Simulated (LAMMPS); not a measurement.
LAMMPS 22 Jul 2025, classical MD, EAM (W_zhou.eam.alloy): W, 1024000 atoms.

| Quantity | Result |
|---|---|
| task | MD, nve |
| potential | EAM, W_zhou.eam.alloy |
| copies of the repeat unit | 80×80×80 |
| shape (slab and sphere leave vacuum in the box) | bulk |
| temperature | 800 K |
| neighbor skin | 2 Å |
| neigh_modify | every 1 delay 0 check yes |
| thermo | 10 |
| newton | on (default) |
| atom_modify sort (bins of 2 Å where set) | 1000 (default) |
| comm_style | brick (default) |
| box | 253.2 × 253.2 × 253.2 Å |
| start | generated bcc lattice, warmed in an untimed run |
| compared values | energy and forces of the first step, drift over the run |

It runs on a single node (Arm Neoverse V2, 96 cores on 1 socket, no SMT, 1 L3 cache group).

Times are wall-clock medians of two to five runs, from launch to exit, with nothing else on the machine. Processes are pinned to neighbouring cores unless said otherwise. The times hold for this build (PyPI wheel: MPICH, OPENMP and OPT packages). Scratch files lie in a memory file system. A preparatory run goes ahead and isn't timed.

First run (48 ranks, steps = 200, timestep = 1 fs):

```
Loop time of 11.5358 on 48 procs for 200 steps with 1024000 atoms

Performance: 1.498 ns/day, 16.022 hours/ns, 17.337 timesteps/s, 17.753 Matom-step/s
98.8% CPU use with 48 MPI tasks x 1 OpenMP threads

MPI task timing breakdown:
Section |  min time  |  avg time  |  max time  |%varavg| %total
---------------------------------------------------------------
Pair    | 11.099     | 11.19      | 11.276     |   1.4 | 97.00
Neigh   | 0          | 0          | 0          |   0.0 |  0.00
Comm    | 0.1378     | 0.21876    | 0.30607    |  10.0 |  1.90
Output  | 0.0027395  | 0.002924   | 0.0036888  |   0.3 |  0.03
Modify  | 0.05964    | 0.066838   | 0.074511   |   1.5 |  0.58
Other   |            | 0.05704    |            |       |  0.49

Nlocal:        21333.3 ave       21475 max       21145 min
Histogram: 3 7 6 0 0 2 5 14 5 6
Nghost:        24825.6 ave       25047 max       24497 min
Histogram: 9 7 0 0 0 0 0 8 17 7
Neighs:    2.78581e+06 ave 2.81421e+06 max 2.75533e+06 min
Histogram: 5 3 3 3 9 5 7 5 6 2

Total # of neighbors = 1.3371899e+08
Ave neighs/atom = 130.58495
Neighbor list builds = 0
Dangerous builds = 0
```

Second run:

```
Loop time of 5.77076 on 48 procs for 100 steps with 1024000 atoms

Performance: 2.994 ns/day, 8.015 hours/ns, 17.329 timesteps/s, 17.745 Matom-step/s
98.8% CPU use with 48 MPI tasks x 1 OpenMP threads

MPI task timing breakdown:
Section |  min time  |  avg time  |  max time  |%varavg| %total
---------------------------------------------------------------
Pair    | 5.5521     | 5.5982     | 5.6433     |   1.0 | 97.01
Neigh   | 0          | 0          | 0          |   0.0 |  0.00
Comm    | 0.066486   | 0.1098     | 0.15646    |   7.2 |  1.90
Output  | 0.0013003  | 0.0014702  | 0.0018296  |   0.2 |  0.03
Modify  | 0.028437   | 0.033059   | 0.036804   |   1.2 |  0.57
Other   |            | 0.0282     |            |       |  0.49

Nlocal:        21333.3 ave       21475 max       21145 min
Histogram: 3 7 6 0 0 2 5 14 5 6
Nghost:        24825.6 ave       25047 max       24497 min
Histogram: 9 7 0 0 0 0 0 8 17 7
Neighs:    2.78581e+06 ave 2.81421e+06 max 2.75533e+06 min
Histogram: 5 3 3 3 9 5 7 5 6 2

Total # of neighbors = 1.3371899e+08
Ave neighs/atom = 130.58495
Neighbor list builds = 0
Dangerous builds = 0
```

Read the step count and the ns/day off the two logs. Which of these changes turns the first run into the second?
(A) steps = 400, timestep = 0.5 fs
(B) steps = 100, timestep = 2 fs
(C) steps = 800, timestep = 0.25 fs
(D) steps = 66, timestep = 3 fs

B, steps = 100, timestep = 2 fs. The largest move is in pair forces (Pair): 11 s to 5.6 s. The steps go from 200 to 100. The other changes gave 24 s (steps = 400, timestep = 0.5 fs), 4.3 s (steps = 66, timestep = 3 fs), 47 s (steps = 800, timestep = 0.25 fs), against 6.2 s here and 12 s at first.
